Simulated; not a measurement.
Start from Au in the fcc (Cu type) structure (space group Fm-3m, No. 225; relaxed with 0.1 eV smearing).

```xyz
1
Lattice="0.0000 2.0789 2.0789 2.0789 0.0000 2.0789 2.0789 2.0789 0.0000" Properties=species:S:1:pos:R:3 pbc="T T T"
Au     0.0000     0.0000     0.0000
```

Cartesian axes are those of the cell as printed.

All numbers come from PBE, PAW, 420 eV (no spin-orbit coupling).

Before the change:

- Shortest interatomic distance: 2.940 Å

One thing is altered: tensor shear ε_xy = +1.14 % (engineering shear γ = 0.0228), atoms relaxed at fixed cell.

Q: How does this affect the shortest interatomic distance?

A: The shortest interatomic distance decreases by 0.0335 Å (2.940 Å → 2.907 Å).

Q: What does the calculation give for the stress after the change?

A: The stress (xx, yy, zz, yz, xz, xy; compression positive) comes out as (0.1, 0.1, 0.0, 0.0, 0.0, -0.5) GPa.

Q: What happens to the energy relative to the base?

A: The energy increases by 0.6 meV/atom.

The cells carry an imposed strain or load. Stability against distortions was not tested.
